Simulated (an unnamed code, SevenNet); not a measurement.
For P (model structure, started from the lonsdaleite type, P6₃/mmc, No. 194, 4 atoms in the cell), the machine-learned potential SevenNet-0 (trained on PBE and PBE+U data) gives:

```
Property             Result
------------------  -------
lattice constant a  4.242 Å
c axis length       5.159 Å
```

### Question
With r²SCAN+rVV10 (PAW; the unnamed code), the structure is another minimum in the same space group: separate puckered layers with three neighbours per atom, where SevenNet-0 keeps the layers bonded to each other. What are the same quantities there?

### Answer

- lattice constant a: 3.262 Å (falls by 23 %)
- lattice parameter c: 10.686 Å (roughly doubles)

Changes are worked out from the printed values.

Unless a cell is named, each level is at its own relaxed cell (SevenNet-0 20.10, r²SCAN+rVV10 24.61 Å³/atom).

Caveats: the two levels' cells are different minima in the same space group, so the changes don't show how the levels differ for one structure; the cell moved over 20 % in volume from its start (SevenNet-0). The unnamed code's density-functional and Hartree–Fock values are scalar-relativistic unless marked +SOC, with PAW data made under PBE.

A model structure was made by putting elements into a prototype or built by hand; it is no filed structure, need not be a known phase, and can be a saddle point held by its symmetry.
